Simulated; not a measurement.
Response to strain in WSi2

Consider WSi2 (space group I4/mmm, No. 139; relaxed with 0.1 eV smearing).

```xyz
3
Lattice="-1.6146 1.6146 3.9351 1.6146 -1.6146 3.9351 1.6146 1.6146 -3.9351" Properties=species:S:1:pos:R:3 pbc="T T T"
W      0.0000     0.0000     0.0000
Si     0.0000     0.0000     2.6327
Si     0.0000     0.0000     5.2375
```

Cartesian axes are those of the cell as printed.

Strains are applied to the cell and any free atomic positions relax; under biaxial strain the out-of-plane vector relaxes too.

Level of theory: DFT with PBE, PAW potentials and a 420 eV plane-wave cutoff, no SOC, earlier PAW set.

Candidates:
(a) biaxial strain +4.36 %, plane normal [001], relaxed out of plane
(b) isotropic strain −5.62 %
(c) uniaxial strain ε_xx = +2.78 %

Notes on the quantities. energy relative to the base: free energy F.

### Question
Order them by energy relative to the base, lowest first.

### Answer
(c) uniaxial strain ε_xx = +2.78 % (+13 meV/atom), (a) biaxial strain +4.36 %, plane normal [001], relaxed out of plane (+73 meV/atom), (b) isotropic strain −5.62 % (+0.323 eV/atom)

Whether these cells are dynamically stable was not tested. The final runs are not spin-polarised.
